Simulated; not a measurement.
**Effect of tensor shear ε_xz = +1.71 % on Lu**

Take Lu in the hcp (Mg type) structure (space group P6_3/mmc, No. 194; a = 3.506 Å, c = 5.482 Å; relaxed with 0.1 eV smearing) as the base. Axes: x lies along a and z along c of the hexagonal cell.

Modification: tensor shear ε_xz = +1.71 % (engineering shear γ = 0.0342); the atoms relax in the strained cell.

Computed with PBE (PAW; 420 eV plane waves; scalar-relativistic without spin-orbit coupling). Settings: 19×19×11 k-points, 0.1 eV Fermi–Dirac smearing.

| quantity | base | changed | shift |
|---|---|---|---|
| volume per atom | 29.18 Å³ | 29.17 Å³ | -0.01 Å³ |
| space group | P6_3/mmc (No. 194) | C2/c (No. 15) | – |
| shortest interatomic distance | 3.407 Å | 3.362 Å | -0.0459 Å |
| energy relative to the base (free energy F) | 0 meV/atom | +3.3 meV/atom | +3.3 meV/atom |
| pressure (mean of the normal stresses, compression positive) | 0.0 GPa | 0.0 GPa | 0.0 GPa |
| band gap | zero | zero | – |
| stress (xx, yy, zz, yz, xz, xy; compression positive) | – | (0.0, 0.0, 0.1, 0.0, -1.0, 0.0) GPa | – |

Final structure:

```
Lu
1.0
    3.50616     0.00000     0.05996
   -1.75308     3.03643    -0.02998
    0.09374     0.00000     5.48202
Lu
2
Cartesian
  1.82339   1.00841   4.14149
  0.02344   2.02801   1.37050
```

Cost of the whole job for the changed cell (relaxation, final SCF and bands): about 7 core-minutes (a rough figure).

Whether these cells are dynamically stable was not tested.
